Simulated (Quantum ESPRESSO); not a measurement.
Output of a Quantum ESPRESSO run (abridged):

```
     file Mg.pbe-n-kjpaw_psl.0.3.0.UPF: wavefunction(s)  3S renormalized

     Message from routine setup:
     using ibrav=0 with symmetry is DISCOURAGED, use correct ibrav instead
     G-vector sticks info
     --------------------
     sticks:   dense  smooth     PW     G-vecs:    dense   smooth      PW
     Sum        7467    3725   1059               327751   115825   17509

     bravais-lattice index     =            0
     lattice parameter (alat)  =      19.7096  a.u.
     unit-cell volume          =    2426.0556 (a.u.)^3
     number of atoms/cell      =           16
     number of atomic types    =            3
     number of electrons       =        62.00
     number of Kohn-Sham states=           37
     kinetic-energy cutoff     =      50.0000  Ry
     charge density cutoff     =     400.0000  Ry
     scf convergence threshold =      1.0E-11
     mixing beta               =       0.5000
     number of iterations used =            8  plain     mixing
     Exchange-correlation= PBESOL
                           (   1   4  10   8   0   0   0)

     crystal axes: (cart. coord. in units of alat)
               a(1) = (   1.000000   0.000000   0.000000 )
               a(2) = (   0.000000   0.303242   0.522458 )
               a(3) = (   0.000000  -0.303242   0.522458 )

     reciprocal axes: (cart. coord. in units 2 pi/alat)
               b(1) = (  1.000000  0.000000 -0.000000 )
               b(2) = ( -0.000000  1.648850  0.957015 )
               b(3) = (  0.000000 -1.648850  0.957015 )

     ./Mg.pbe-n-kjpaw_psl.0.3.0.UPF
     Pseudo is Projector augmented-wave + core cor, Zval =  2.0
     Shape of augmentation charge: PSQ
     Using radial grid of 1129 points,  4 beta functions with:
     Q(r) pseudized with 0 coefficients

     ./Zn_pbe_v1.uspp.F.UPF
     Pseudo is Ultrasoft, Zval = 20.0
     Using radial grid of  943 points,  6 beta functions with:
   [... lines left out ...]
         9        Mg     tau(   9) = (  0.7496600  0.3319900  0.8355100  )
        10        Mg     tau(  10) = (  0.2503400  0.8355100  0.3319900  )
        11        Mg     tau(  11) = (  0.2501300  0.3323500  0.3323500  )
        12        Mg     tau(  12) = (  0.7498700  0.3323500  0.3323500  )
        13        Mg     tau(  13) = (  0.2478900  0.8335100  0.8335100  )
        14        Mg     tau(  14) = (  0.7521100  0.8335100  0.8335100  )
        15        Zn     tau(  15) = (  0.5000000  0.1670400  0.1670400  )
        16        Sn     tau(  16) = (  0.5000000  0.6667300  0.6667300  )

     number of k points=    18  Marzari-Vanderbilt smearing, width (Ry)=  0.0073
                       cart. coord. in units 2pi/alat
        k(    1) = (   0.0000000   0.0000000   0.0000000), wk =   0.0400000
        k(    2) = (   0.0000000  -0.3297700   0.1914031), wk =   0.1600000
        k(    3) = (   0.0000000  -0.6595400   0.3828061), wk =   0.1600000
   [... 15 lines left out ...]

     Dense  grid:   327751 G-vectors     FFT dimensions: ( 125,  75,  75)

     Smooth grid:   115825 G-vectors     FFT dimensions: (  90,  54,  54)

     Initial potential from superposition of free atoms

     starting charge      60.9869, renormalised to      62.0000
     Self-consistent Calculation

     iteration #  1     ecut=    50.00 Ry     beta= 0.50
     Davidson diagonalization with overlap

---- Real-time Memory Report at c_bands before calling an iterative solver
          1093 MiB given to the printing process from OS
           338 MiB allocation reported by mallinfo(arena+hblkhd)
------------------
     ethr =  1.00E-02,  avg # of iterations =  2.3

     total energy              =   -1075.87499900 Ry
     estimated scf accuracy    <      10.32048368 Ry

     iteration #  2     ecut=    50.00 Ry     beta= 0.50
     Davidson diagonalization with overlap

---- Real-time Memory Report at c_bands before calling an iterative solver
          1308 MiB given to the printing process from OS
           384 MiB allocation reported by mallinfo(arena+hblkhd)
------------------
     ethr =  1.00E-02,  avg # of iterations =  3.0

     total energy              =   -1081.43801344 Ry
     estimated scf accuracy    <      15.37899850 Ry

     iteration #  3     ecut=    50.00 Ry     beta= 0.50
   [... lines left out ...]
------------------
     ethr =  1.00E-02,  avg # of iterations =  2.1

     total energy              =   -1082.54601236 Ry
     estimated scf accuracy    <       3.06033811 Ry

   [... 13 blocks of this kind left out ...]

     iteration # 17     ecut=    50.00 Ry     beta= 0.50
     Davidson diagonalization with overlap

---- Real-time Memory Report at c_bands before calling an iterative solver
          1358 MiB given to the printing process from OS
           413 MiB allocation reported by mallinfo(arena+hblkhd)
------------------
     ethr =  1.75E-13,  avg # of iterations = 11.4

     total energy              =   -1082.50601598 Ry
     estimated scf accuracy    <          7.3E-11 Ry

     iteration # 18     ecut=    50.00 Ry     beta= 0.50
     Davidson diagonalization with overlap

---- Real-time Memory Report at c_bands before calling an iterative solver
          1358 MiB given to the printing process from OS
           413 MiB allocation reported by mallinfo(arena+hblkhd)
------------------
     ethr =  1.17E-13,  avg # of iterations =  2.0
     End of self-consistent calculation

          k = 0.0000 0.0000 0.0000 ( 14507 PWs)   bands (ev):

  -121.3459 -75.5117 -75.5099 -75.5005 -16.5527 -16.5509 -16.5369 -16.5278
   -16.5234  -3.8642  -2.3310  -2.2945  -2.2925  -2.2904  -2.2771  -1.7595
    -1.2053   0.5630   1.7068   1.7291   2.1111   2.2765   2.4519   2.5140
     2.9171   3.0433   3.0585   3.2124   3.2879   3.4562   3.4572   3.5058
     3.9097   4.1447   4.2340   4.2549   4.2602

     occupation numbers
     1.0000   1.0000   1.0000   1.0000   1.0000   1.0000   1.0000   1.0000
     1.0000   1.0000   1.0000   1.0000   1.0000   1.0000   1.0000   1.0000
     1.0000   1.0000   1.0000   1.0000   1.0000   1.0000   1.0000   1.0000
     1.0000   1.0000   1.0000   1.0000   1.0000   1.0000   1.0000   1.0000
     1.0000   1.0000   1.0000   1.0000   1.0000

          k = 0.0000-0.3298 0.1914 ( 14488 PWs)   bands (ev):

  -121.3459 -75.5117 -75.5099 -75.5004 -16.5527 -16.5508 -16.5368 -16.5278
   -16.5233  -3.7232  -2.3154  -2.2992  -2.2965  -2.2884  -2.2783  -1.6234
    -0.9999  -0.2529   1.1062   1.2163   1.8073   1.8811   2.3950   2.4895
     2.5220   2.9674   2.9754   3.0096   3.0950   3.5373   4.0409   4.6169
     4.7132   4.9184   5.0345   5.4677   5.6609

     occupation numbers
     1.0000   1.0000   1.0000   1.0000   1.0000   1.0000   1.0000   1.0000
     1.0000   1.0000   1.0000   1.0000   1.0000   1.0000   1.0000   1.0000
     1.0000   1.0000   1.0000   1.0000   1.0000   1.0000   1.0000   1.0000
     1.0000   1.0000   1.0000   1.0000   1.0000   1.0000   1.0000   0.5753
     0.0733   0.0000   0.0000   0.0000   0.0000

   [... 16 blocks of this kind left out ...]

     the Fermi energy is     4.6409 ev

!    total energy              =   -1082.50601598 Ry
     estimated scf accuracy    <          5.0E-13 Ry
     smearing contrib. (-TS)   =      -0.00078846 Ry
     internal energy E=F+TS    =   -1082.50522752 Ry

     The total energy is F=E-TS. E is the sum of the following terms:
     one-electron contribution =    -798.53914786 Ry
     hartree contribution      =     418.58308010 Ry
     xc contribution           =    -111.00055732 Ry
   [... lines left out ...]
     atom    4 type  1   force =     0.00000000    0.00005549   -0.00102018
     atom    5 type  1   force =     0.00000000    0.00077113    0.00009204
     atom    6 type  1   force =     0.00000000   -0.00077113    0.00009204
     atom    7 type  1   force =     0.00793652   -0.00136075    0.00069105
     atom    8 type  1   force =    -0.00793652    0.00136075    0.00069105
     atom    9 type  1   force =    -0.00793652   -0.00136075    0.00069105
     atom   10 type  1   force =     0.00793652    0.00136075    0.00069105
     atom   11 type  1   force =     0.00690287    0.00000000   -0.00112898
     atom   12 type  1   force =    -0.00690287    0.00000000   -0.00112898
     atom   13 type  1   force =     0.00398119    0.00000000    0.00026820
     atom   14 type  1   force =    -0.00398119    0.00000000    0.00026820
     atom   15 type  2   force =     0.00000000    0.00000000    0.00110232
     atom   16 type  3   force =     0.00000000    0.00000000    0.00060676

     Total force =     0.019920     Total SCF correction =     0.000000

          total   stress  (Ry/bohr**3)                   (kbar)     P=      -10.17
  -0.00009230   0.00000000   0.00000000          -13.58        0.00        0.00
   0.00000000  -0.00004413   0.00000000            0.00       -6.49        0.00
   0.00000000   0.00000000  -0.00007097            0.00        0.00      -10.44

   JOB DONE.
```

### Question
Reconstruct the input of this run.

### Answer
Other spellings and defaults could give the same log, and not every line can be read from it. The input that was run (DFT, PBEsol, plane waves, SSSP 1.1.2 efficiency (PBE) pseudopotentials):

```fortran
&control
  calculation = 'scf'
  outdir = './tmp'
  pseudo_dir = './'
  verbosity = 'high'
  tprnfor = .true.
  tstress = .true.
/
&system
  ibrav = 0
  nat = 16
  ntyp = 3
  ecutwfc = 50
  ecutrho = 400
  occupations = 'smearing'
  smearing = 'cold'
  degauss = 0.0073499
  input_dft = 'pbesol'
/
&electrons
  conv_thr = 1.0e-11
  mixing_beta = 0.5
/
ATOMIC_SPECIES
Mg    24.3050  Mg.pbe-n-kjpaw_psl.0.3.0.UPF
Zn    65.3800  Zn_pbe_v1.uspp.F.UPF
Sn   118.7100  Sn_pbe_v1.uspp.F.UPF
ATOMIC_POSITIONS crystal
Mg    0.00000000    0.16633000    0.16633000
Mg    0.00000000    0.66650000    0.66650000
Mg    0.50000000    0.16652000    0.66638000
Mg    0.50000000    0.66638000    0.16652000
Mg    0.00000000    0.16664000    0.66712000
Mg    0.00000000    0.66712000    0.16664000
Mg    0.25034000    0.33199000    0.83551000
Mg    0.74966000    0.83551000    0.33199000
Mg    0.74966000    0.33199000    0.83551000
Mg    0.25034000    0.83551000    0.33199000
Mg    0.25013000    0.33235000    0.33235000
Mg    0.74987000    0.33235000    0.33235000
Mg    0.24789000    0.83351000    0.83351000
Mg    0.75211000    0.83351000    0.83351000
Zn    0.50000000    0.16704000    0.16704000
Sn    0.50000000    0.66673000    0.66673000
K_POINTS automatic
2 5 5  0 0 0
CELL_PARAMETERS angstrom
  10.42985000     0.00000000     0.00000000
   0.00000000     3.16276500     5.44915500
   0.00000000    -3.16276500     5.44915500
```

The starting cell comes from a database of computed structures (which also holds hypothetical and non-ambient phases and stackings), without a prior relaxation at this level.
